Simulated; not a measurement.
# A computed series for Ir: response to strain

Start from Ir in the fcc (Cu type) structure (space group Fm-3m, No. 225; a = 3.872 Å; relaxed with 0.1 eV smearing). Axes: x, y, z lie along the cube axes.

Strains are applied to the cell and any free atomic positions relax; under biaxial strain the out-of-plane vector relaxes too.

Calculations: plane-wave PAW DFT at the PBE level (unnamed code 420 eV), no spin-orbit coupling.

Notes on the quantities. energy relative to the base: free energy F; in-plane stress: mean in-plane stress (compression positive).

```json
[
 {"case": "base", "energy relative to the base": "0 meV/atom", "volume per atom": "14.51 Å³", "in-plane stress": "–"},
 {"case": "biaxial strain −3.00 %, plane normal [001], relaxed out of plane", "energy relative to the base": "+57 meV/atom", "volume per atom": "13.99 Å³", "in-plane stress": "+22.1 GPa"},
 {"case": "biaxial strain −2.00 %, plane normal [001], relaxed out of plane", "energy relative to the base": "+24 meV/atom", "volume per atom": "14.16 Å³", "in-plane stress": "+14.0 GPa"},
 {"case": "biaxial strain −1.50 %, plane normal [001], relaxed out of plane", "energy relative to the base": "+13 meV/atom", "volume per atom": "14.25 Å³", "in-plane stress": "+10.2 GPa"},
 {"case": "biaxial strain −1.00 %, plane normal [001], relaxed out of plane", "energy relative to the base": "+5.9 meV/atom", "volume per atom": "14.33 Å³", "in-plane stress": "+6.6 GPa"},
 {"case": "biaxial strain −0.50 %, plane normal [001], relaxed out of plane", "energy relative to the base": "+1.5 meV/atom", "volume per atom": "14.42 Å³", "in-plane stress": "+3.2 GPa"},
 {"case": "biaxial strain +1.50 %, plane normal [001], relaxed out of plane", "energy relative to the base": "?", "volume per atom": "?", "in-plane stress": "?"},
 {"case": "biaxial strain +2.00 %, plane normal [001], relaxed out of plane", "energy relative to the base": "+21 meV/atom", "volume per atom": "14.86 Å³", "in-plane stress": "-11.4 GPa"},
 {"case": "biaxial strain +2.50 %, plane normal [001], relaxed out of plane", "energy relative to the base": "+33 meV/atom", "volume per atom": "14.95 Å³", "in-plane stress": "-13.8 GPa"},
 {"case": "biaxial strain +3.00 %, plane normal [001], relaxed out of plane", "energy relative to the base": "+46 meV/atom", "volume per atom": "15.04 Å³", "in-plane stress": "-16.1 GPa"}
]
```

Question: Some entries are withheld; estimate them.

Answer: 
- biaxial strain +1.50 %, plane normal [001], relaxed out of plane, energy relative to the base: +12 meV/atom
- biaxial strain +1.50 %, plane normal [001], relaxed out of plane, volume per atom: 14.77 Å³
- biaxial strain +1.50 %, plane normal [001], relaxed out of plane, in-plane stress: -8.7 GPa

No phonon test of stability was made. The final runs are not spin-polarised.
